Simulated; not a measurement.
## O on the 1x1 (0001) surface of hexagonal La2O3 (cut with top plane O), one in a 2x2 cell, started at the site 'hollow O'

Host crystal: hexagonal La2O3, with a band gap (PBE, scalar-relativistic without spin-orbit coupling).

These are PBE (plane waves to 420 eV, PAW) values and carry that method's errors.

Slab: 41 atoms, 10.5 Å thick at the start under the adsorbate (thin: gaps and levels are the slab's own); k 3x3x1, smearing 0.01 eV, dipole-corrected; 20 atoms held, the rest relaxed; symmetry of the start imposed; spin-polarised, no spin-orbit, no U, no dispersion correction. The starting moment vanished. At the end it is bonded to 2 La + O. In PBE it is, or lies within 0.03 eV of, the lowest of the starts that converged.

```json
{
  "energy of the end state, in which the adsorbate paired with a surface O atom, against ½ O2(g)": "0.12 eV",
  "gap_of_the_slab_on_its_k_mesh": "3.59 eV",
  "highest_filled_level_below_the_top_vacuum_level": "5.76 eV",
  "change_of_the_step_from_the_bottom_to_the_top_vacuum_level_against_the_clean_slab": "0.57 eV",
  "energy_released_by_relaxation": "1.38 eV",
  "height of the binding atom over the mean of the host atoms within 0.3 Å of the top one": "0.864 Å",
  "magnetic_moment_of_the_cell": "0.00 μB",
  "largest_move_of_a_host_atom": "0.26 Å",
  "cost": "around 60 core-minutes (rough)"
}
```

A negative adsorption energy means that the adsorbate is more stable on the surface than in its reference.
